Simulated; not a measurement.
**CoAs under a change: As → Ir**

Take CoAs (space group Pnma, No. 62; a = 5.2375 Å, b = 3.4276 Å, c = 5.7247 Å; non-magnetic; a cell from a computed database, its experimental status unchecked) as the base.

It is then changed as follows: every As is replaced by Ir; the structure is relaxed again.

All numbers come from PBEsol, without spin-orbit coupling. Settings: 10×11×9 k-points, 0.05 eV Fermi–Dirac smearing, for the changed cell.

```yaml
volume_per_atom: 12.23 Å³ (base 12.85 Å³)
space_group: Pnma (No. 62) (base Pnma (No. 62))
shortest_interatomic_distance: 4.847 bohr (base 4.305 bohr)
band_gap: zero (base zero)
magnetic_state: ferromagnetic (base non-magnetic)
largest_site_moment: 1.21 μB (base 0.00 μB)
```

Final structure:

```
CELL_PARAMETERS angstrom
      4.52902     0.00000     0.00000
      0.00000     4.18617     0.00000
      0.00000     0.00000     5.15864
ATOMIC_POSITIONS crystal
  Co 0.91757 0.75000 0.87464
  Co 0.08243 0.25000 0.12536
  Co 0.58243 0.25000 0.37464
  Co 0.41757 0.75000 0.62536
  Ir 0.40974 0.75000 0.12729
  Ir 0.59026 0.25000 0.87271
  Ir 0.09026 0.25000 0.62729
  Ir 0.90974 0.75000 0.37271
```

Other magnetic orders, which the real material may have, were not ruled out. Whether these cells are dynamically stable was not tested. As relaxed here, CoIr is a hypothetical phase, not in the database extracts checked. Both cells were started with moments of 3 μB on Co: the base lost them, while CoIr kept smaller ones. Spin-polarised in the final run: CoIr; the other runs are not. CoIr changed shape or symmetry markedly on relaxing and may have left the parent's structure type.
